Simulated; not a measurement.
## silicon (1 1 1) on zinc-blende GaP (1 1 1) (film strained to the substrate, started from cuts of the bulks and a machine-learned relaxation; metallic at this level, with no gap by band count; slabs Ga5P5 and Si8, which can lie off the formulas)

A periodic stack without vacuum, silicon (1 1 1) on zinc-blende GaP (1 1 1) (film strained to the substrate, started from cuts of the bulks and a machine-learned relaxation; metallic at this level, with no gap by band count; slabs Ga5P5 and Si8, which can lie off the formulas): substrate slab Ga5P5, film Si8, surface cells [[0, 1], [-1, 0]] and [[0, -1], [1, 0]], film strained by +0.7 and +0.7 %, outermost planes P/Ga and Si/Si as cut, which need not be the usual terminations and can put a slab off its formula.

The start was prepared with a machine-learned potential, and the result is one local minimum, with the in-plane cell held and forces under 0.04 eV/Å; the film can end far from its bulk form.

Levels used, each named beside its values: PBE (plane waves to 420 eV, PAW); HSE06 (plane waves to 420 eV, PAW). Geometries and values that name no level are of the first. Scalar-relativistic, without spin–orbit coupling; PBE gaps are too small against experiment. Its k-point mesh 7×7×1, Fermi–Dirac width 0.05 eV. HSE06 ran on meshes of its own (6×6×6, 3×3×5); its edges and gaps are taken over the mesh and over extra points off it, mostly where PBE has its edges.

```
Item                                                                                                                                                           Result
-----------------------------------------------------------------------------------------------------------------------------  --------------------------------------
interface area                                                                                                                                                13.1 Å²
period                                                                                                                                                        28.49 Å
heights between the nearest atoms of the two slabs at the two interfaces                                                                              0.88 and 0.72 Å
Ga–Si contacts across the interfaces within 1.22 times the sum of covalent radii                                                                       3, mean 2.42 Å
P–Si contacts across the interfaces within 1.22 times the sum of covalent radii                                                                        3, mean 2.36 Å
two interfaces                                                                                                                 unlike, so that offsets are their mean
valence offset, film less substrate (PBE, at the middle of a substrate layer that carries a field)                                                           +0.39 eV
valence offset, film less substrate (HSE06 edges on the PBE line-up, at the middle of a substrate layer that carries a field)                                +0.48 eV
conduction offset (HSE06 edges on the PBE line-up, at the middle of a substrate layer that carries a field)                                                  -0.73 eV
spin-polarised check at this geometry                                                                                                         falls back to no moment
slope of the mean potential energy in the substrate                                                                                                    +8.0 MV/cm × e
```

```yaml
crystal:
  lattice:
    - [3.89411, -0.00022, -0.06291]
    - [-1.94683, 3.37304, -0.06051]
    - [-1.48374, -0.35050, 28.54207]
  atoms:
    - { symbol: Ga, position: [0.83904, 0.97911, 0.09438] }
    - { symbol: Ga, position: [0.24590, 0.68312, 0.20537] }
    - { symbol: Ga, position: [0.65363, 0.38724, 0.31703] }
    - { symbol: Ga, position: [0.06187, 0.09078, 0.42883] }
    - { symbol: Ga, position: [0.46985, 0.79395, 0.54008] }
    - { symbol: P, position: [0.78286, 0.95048, 0.00948] }
    - { symbol: P, position: [0.19005, 0.65459, 0.12089] }
    - { symbol: P, position: [0.59738, 0.35880, 0.23260] }
    - { symbol: P, position: [0.00522, 0.06292, 0.34434] }
    - { symbol: P, position: [0.41367, 0.76653, 0.45645] }
    - { symbol: Si, position: [0.82385, 0.47075, 0.57097] }
    - { symbol: Si, position: [0.87963, 0.49760, 0.65369] }
    - { symbol: Si, position: [0.56483, 0.84028, 0.68151] }
    - { symbol: Si, position: [0.62026, 0.86795, 0.76462] }
    - { symbol: Si, position: [0.30503, 0.21046, 0.79186] }
    - { symbol: Si, position: [0.36034, 0.23847, 0.87513] }
    - { symbol: Si, position: [0.04466, 0.58078, 0.90171] }
    - { symbol: Si, position: [0.09950, 0.60862, 0.98427] }
```
